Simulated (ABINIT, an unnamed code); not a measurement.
An ABINIT input for a self-consistent single point of TiPt3 (P6_3/mmc, 8 atoms in the cell) (DFT, LDA (PW92), plane waves, norm-conserving pseudopotentials (PseudoDojo nc-sr-04 LDA standard)):

```
# TiPt3, PseudoDojo nc-sr-04 LDA standard
pp_dirpath "./"
pseudos "Ti.upf, Pt.upf"
acell 3*1.0
rprim
        10.7138913753    0.0000004041    0.0000000000
        -5.3569460376    9.2785019024    0.0000000000
         0.0000000000    0.0000000000    8.6323294085
natom 8
ntypat 2
znucl 22 78
typat 1 1 2 2 2 2 2 2
xred
         0.3333333333    0.6666666667    0.7500000000
         0.6666666667    0.3333333333    0.2500000000
         0.1672050000    0.3344100000    0.2500000000
         0.8327950000    0.6655900000    0.7500000000
         0.8327950000    0.1672050000    0.7500000000
         0.1672050000    0.8327950000    0.2500000000
         0.6655900000    0.8327950000    0.2500000000
         0.3344100000    0.1672050000    0.7500000000
ecut 84 Ry
ixc 7
occopt 7
tsmear 0.1 eV
nband 82
kptopt 1
ngkpt 5 5 5
nshiftk 1
shiftk 0 0 0
nstep 50
tolvrs 1.0e-12
prtwf 0
prtden 0
enunit 1
```

Problem. Write the same calculation as an input for the unnamed code.

Solution. One input that does it (others would too):

Unnamed-code input:
```yaml
crystal:
  lattice:
    - [5.669547, 0.000000, 0.000000]
    - [-2.834774, 4.909972, 0.000000]
    - [0.000000, 0.000000, 4.568032]
  atoms:
    - { symbol: Ti, position: [0.333333, 0.666667, 0.750000] }
    - { symbol: Ti, position: [0.666667, 0.333333, 0.250000] }
    - { symbol: Pt, position: [0.167205, 0.334410, 0.250000] }
    - { symbol: Pt, position: [0.832795, 0.665590, 0.750000] }
    - { symbol: Pt, position: [0.832795, 0.167205, 0.750000] }
    - { symbol: Pt, position: [0.167205, 0.832795, 0.250000] }
    - { symbol: Pt, position: [0.665590, 0.832795, 0.250000] }
    - { symbol: Pt, position: [0.334410, 0.167205, 0.750000] }
kpoints:
  mp_grid: { grid: [5, 5, 5] }
hamiltonian:
  xc: lda
  pseudopotentials: { paw: { folder: ./paw }, kind: paw }
scf:
  occupations: { method: gaussian, width: 0.0073 Ry }
output:
  forces: true
  eigenvalues: true
  stress: true
```

Basis, cutoffs, solver keys and any potentials are the target program's own. This input uses DFT, LDA (PW92), plane waves, PAW files made with PBE. LDA parametrisations can differ slightly between programs. The width in Ry is rounded to four decimals.

The starting cell comes from a database of computed structures (which also holds hypothetical and non-ambient phases and stackings), without a prior relaxation at this level. Its lattice was rescaled by a random factor within 2.5 % of one.
